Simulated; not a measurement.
```yaml
crystal:
  lattice:
    - [3.89389, 0.00000, 0.00000]
    - [0.00000, 3.89389, 0.00000]
    - [0.00000, 0.00000, 50.88830]
  atoms:
    - { symbol: Ga, position: [0.00000, 0.00000, 0.00163] }
    - { symbol: P, position: [0.50000, 0.00000, 0.02869] }
    - { symbol: Ga, position: [0.50000, 0.50000, 0.05571] }
    - { symbol: P, position: [0.00000, 0.50000, 0.08274] }
    - { symbol: Ga, position: [0.00000, 0.00000, 0.10976] }
    - { symbol: P, position: [0.50000, 0.00000, 0.13678] }
    - { symbol: Ga, position: [0.50000, 0.50000, 0.16381] }
    - { symbol: P, position: [0.00000, 0.50000, 0.19084] }
    - { symbol: Ga, position: [0.00000, 0.00000, 0.21787] }
    - { symbol: P, position: [0.50000, 0.00000, 0.24490] }
    - { symbol: Ga, position: [0.50000, 0.50000, 0.27194] }
    - { symbol: P, position: [0.00000, 0.50000, 0.29898] }
    - { symbol: Ga, position: [0.00000, 0.00000, 0.32602] }
    - { symbol: P, position: [0.50000, 0.00000, 0.35305] }
    - { symbol: Ga, position: [0.50000, 0.50000, 0.38009] }
    - { symbol: P, position: [0.00000, 0.50000, 0.40713] }
    - { symbol: Ga, position: [0.00000, 0.00000, 0.43417] }
    - { symbol: P, position: [0.50000, 0.00000, 0.46121] }
    - { symbol: Ga, position: [0.50000, 0.50000, 0.48825] }
    - { symbol: P, position: [0.00000, 0.50000, 0.51528] }
    - { symbol: Ga, position: [0.00000, 0.00000, 0.54232] }
    - { symbol: P, position: [0.50000, 0.00000, 0.56935] }
    - { symbol: Ga, position: [0.50000, 0.50000, 0.59638] }
    - { symbol: P, position: [0.00000, 0.50000, 0.62341] }
    - { symbol: Ga, position: [0.00000, 0.00000, 0.65043] }
    - { symbol: P, position: [0.50000, 0.00000, 0.67745] }
    - { symbol: Ga, position: [0.50000, 0.50000, 0.70448] }
    - { symbol: P, position: [0.00000, 0.50000, 0.73150] }
    - { symbol: Ga, position: [0.00000, 0.00000, 0.75855] }
    - { symbol: P, position: [0.50000, 0.00000, 0.78532] }
    - { symbol: In, position: [0.50000, 0.50000, 0.81710] }
    - { symbol: P, position: [0.00000, 0.50000, 0.84858] }
    - { symbol: In, position: [0.00000, 0.00000, 0.88009] }
    - { symbol: P, position: [0.50000, 0.00000, 0.91161] }
    - { symbol: In, position: [0.50000, 0.50000, 0.94309] }
    - { symbol: P, position: [0.00000, 0.50000, 0.97487] }
```

Levels used, each named beside its values: PBE (plane waves to 420 eV, PAW); HSE06 (plane waves to 420 eV, PAW). Geometries and values that name no level are of the first. No spin–orbit coupling; PBE gaps are too small against experiment. Its k-point mesh 6×6×1, Fermi–Dirac width 0.01 eV. HSE06 ran on meshes of its own (4×4×1); its edges and gaps are taken over the mesh and over extra points off it, mostly where PBE has its edges.

Task: This cell holds two materials in layers. Name them, and give its gap.

Result: A (001) superlattice of 15 double layers of GaP and 3 of InP (both in the zinc blende type), in-plane lattice that of GaP; the cell holds Ga15P18In3.
| Item | Result |
|---|---|
| strain of bulk InP held on this lattice, in plane and along the normal | -7.59 %, then +7.70 % |
| PBE gap of the superlattice over the mesh and listed points off it | 1.14 eV |
| HSE06 gap of the superlattice over the mesh and listed points off it | 1.99 eV |
